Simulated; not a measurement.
**Band offsets of MgSe against AlAs**

Offsets in eV, MgSe less AlAs, by the potential line-up in superlattices of n layers of AlAs and m of MgSe; unequal periods and cells without a usable line-up are left out; lattices are PBE's; HSE06 edges stand on the PBE line-up; where a layer carries a field, the mean of both interfaces. Materials are held in the type named, stable or not.

Methods: PBE (plane waves to 420 eV, PAW); HSE06 (plane waves to 420 eV, PAW). Geometries and values that name no level are of the first. No spin–orbit coupling; PBE gaps are too small against experiment. HSE06 ran on meshes of its own (5×3×3, 3×3×5); its edges and gaps are taken over the mesh and over extra points off it, mostly where PBE has its edges.

```tsv
type and plane	in-plane lattice	n/m	interfaces	ΔEv PBE	ΔEc PBE	ΔEv HSE06	ΔEc HSE06
(1) wurtzite (10-10)	AlAs	4/4	plain	-1.25	–	-1.47	-0.29
(2) wurtzite (10-10)	AlAs	5/5	plain	-1.25	–	-1.47	-0.29
(3) wurtzite (10-10)	MgSe	4/4	plain	?	–	?	?
(4) wurtzite (11-20)	AlAs	7/7	plain	-1.31	–	-1.52	-0.39
```

Q: Some entries are withheld; supply them.

A: 
- (3) wurtzite (10-10), ΔEv PBE: -1.50
- (3) wurtzite (10-10), ΔEv HSE06: -1.74
- (3) wurtzite (10-10), ΔEc HSE06: +0.02
